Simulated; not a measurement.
Cost and result by functional for the adsorption energy of H on the 1x1 (10-10) surface of wurtzite GaN (cut with top plane Ga + N), one in a 2x1 cell, started at the site 'hollow Ga', in the program (plane waves, PAW). Single points on the PBE structure, on one kind of machine; costs are rough ratios of the slab run's core time (references not counted) to the cheapest single point. r2SCAN's cost holds its higher cutoff (500 against 420 eV). Differences are taken against r2SCAN for comparison alone: no measured value is at hand, so the table doesn't rank accuracy. The points keep PBE's geometry, so the relaxation of a polaron and the settling of charge on one site are left out.

Slab: 33 atoms, 9.3 Å thick at the start under the adsorbate (thin: gaps and levels are the slab's own); k 3x4x1, smearing 0.01 eV, dipole-corrected; 16 atoms held, the rest relaxed; held to the start's symmetry, so lower structures may exist; spin-polarised, ending with about 0.8 μB a cell, a value that depends on the mesh; orders that need a larger cell were not tried, no spin-orbit, no U, no dispersion correction. The slab shows no gap on its mesh. At the end it is bonded to N. In PBE it is, or lies within 0.03 eV of, the lowest of the starts that converged. These notes are the PBE run's. r2SCAN: The program's check for a lower electronic state was not made. Adsorption energies are against ½ H2(g). A negative adsorption energy means that the adsorbate is more stable on the surface than in its reference.

| functional | relative cost | adsorption energy (eV) | less r2SCAN (eV) |
|---|---|---|---|
| RPBE | 1 | -0.54 | 0.14 |
| r2SCAN | 2 | -0.68 | 0.00 |
| PBE (the relaxed run's value) | – | -0.61 | 0.07 |

The values span 0.14 eV, while the single points' costs differ by a factor of roughly 2. Differences are of unrounded values.

The program is a first-principles code.
